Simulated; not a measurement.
The starting structures come from a database of crystals and need not be the phases stable at ambient conditions.

Crystal: Mg(SbO3)2 (P4_2/mnm, not sure to be the ambient phase, 18 atoms a cell, 11.2 Å³ an atom); both levels run on this one cell.

Complex bands along the normal of (001) by the program (plane waves, PAW, no spin-orbit coupling). r2SCAN gives a gap of 2.13 eV and a slowest mid-gap decay of 0.234 1/Å.

Problem. What does PBE give on the same cell, and what does that do to the current through 2 nm?

Solution. Gap 1.50 eV, κ = 0.198 1/Å. The mid-gap transmission through 2 nm changes by exp(2 × 20 × (0.234 − 0.198)) = a factor of 4.2 against r2SCAN.

The program is a first-principles code.
